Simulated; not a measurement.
**ZnCu2SnS4 under a change: uniaxial strain ε_xx = −0.75 %**

The parent structure is ZnCu2SnS4 (space group I-4, No. 82; a = 5.4683 Å, c = 10.9350 Å). Axes: x, y, z lie along a, b, c of the conventional cell.

Perturbation: the cell is compressed by 0.75 % along x with no lateral relaxation, atoms relaxed at fixed cell.

Level of theory: Kohn–Sham DFT with the PBE functional, run with PAW and 420 eV plane waves, scalar-relativistic without spin-orbit coupling. k-mesh 9×9×9 (Γ-centred); smearing 0.05 eV (Fermi–Dirac).

- Volume per atom = 20.28 Å³ (base 20.44 Å³)
- Space group = C2 (No. 5) (base I-4 (No. 82))
- Shortest interatomic distance = 2.310 Å (base 2.317 Å)
- Energy relative to the base (free energy F) = +0.3 meV/atom
- Pressure (mean of the normal stresses, compression positive) = 0.5 GPa (base 0.0 GPa)
- Band gap = 0.07 eV (uncertain: the Fermi level lies in a band; the changed cell) (base zero)
- Stress (xx, yy, zz, yz, xz, xy; compression positive) = (0.7, 0.4, 0.4, 0.0, 0.0, 0.0) GPa (rough)

Without a gap, meshes like the base's 9×9×9 leave anisotropic stresses uncertain by several tenths of a GPa, and small strain energies with them. Stability against distortions was not tested. The final runs are not spin-polarised. Gaps under 0.05 eV, about the width of the smearing, are given as zero. A zero or small gap of ZnCu2SnS4 can be the functional's error rather than a property of the material.
